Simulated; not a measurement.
Take VO₂ in the rutile structure (space group P4_2/mnm, No. 136; a = 4.540 Å, c = 2.830 Å; ferromagnetic) as the base.

Level of theory: r2SCAN, PAW, 500 eV (no SOC).

One change was made to it. Results:

The volume per atom drops by 1.696 Å³, from 9.72 Å³ to 8.03 Å³; the c/a ratio rises by 0.003 (0.623 → 0.626); the largest site moment falls by 0.124 μB (0.89 μB → 0.76 μB).

Task: Name the change that was made.
A. pressure 7 GPa
B. pressure 30 GPa
C. pressure 75 GPa
D. pressure −2 GPa

Result: C, pressure 75 GPa. For comparison, the volume per atom in the other runs: pressure 7 GPa gives 9.47 Å³; pressure −2 GPa gives 9.81 Å³; pressure 30 GPa gives 8.84 Å³.

Other magnetic orders, which the real material may have, were not ruled out. Load acts through the strain it causes; cell and atoms are relaxed under it. Stability against distortions was not tested. No other phases were tried under pressure. No Hubbard U is applied, and correlation can decide whether such a compound is a metal.
